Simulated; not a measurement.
# AlP, response to strain

Take AlP in the zinc blende structure (space group F-43m, No. 216) as the base.

```xyz
2
Lattice="0.0000 2.7539 2.7539 2.7539 0.0000 2.7539 2.7539 2.7539 0.0000" Properties=species:S:1:pos:R:3 pbc="T T T"
P      1.3769     1.3769     1.3769
Al     0.0000     0.0000     0.0000
```

Cartesian axes are those of the cell as printed.

Strains are applied to the cell and any free atomic positions relax.

Method: PBE, PAW, 420 eV (no SOC).

Notes on the quantities. energy relative to the base: free energy F; hole mass: degenerate bands, along [100].

```json
[
 {"change": "base", "band gap": "1.63 eV", "energy relative to the base": "0 meV/atom", "hole mass": "0.19, 0.56, 0.56 mₑ (at Γ)", "shortest interatomic distance": "2.385 Å"},
 {"change": "isotropic strain −4.11 %", "band gap": "1.37 eV", "energy relative to the base": "+93 meV/atom", "hole mass": "0.24, 0.52, 0.52 mₑ (at Γ)", "shortest interatomic distance": "2.287 Å"},
 {"change": "uniaxial strain ε_xx = −1.24 %", "band gap": "1.53 eV", "energy relative to the base": "+1.3 meV/atom", "hole mass": "0.20 mₑ along x, 0.55 mₑ across (at Γ)", "shortest interatomic distance": "2.375 Å"},
 {"change": "uniaxial strain ε_xx = −0.29 %", "band gap": "1.61 eV", "energy relative to the base": "+0.1 meV/atom", "hole mass": "–", "shortest interatomic distance": "2.383 Å"},
 {"change": "uniaxial strain ε_zz = −1.97 %", "band gap": "1.47 eV", "energy relative to the base": "+3.2 meV/atom", "hole mass": "0.20 mₑ along z, 0.54 mₑ across (at Γ)", "shortest interatomic distance": "2.369 Å"}
]
```

Effective masses come from finite differences of ±0.01 Å⁻¹. Whether these cells are dynamically stable was not tested.
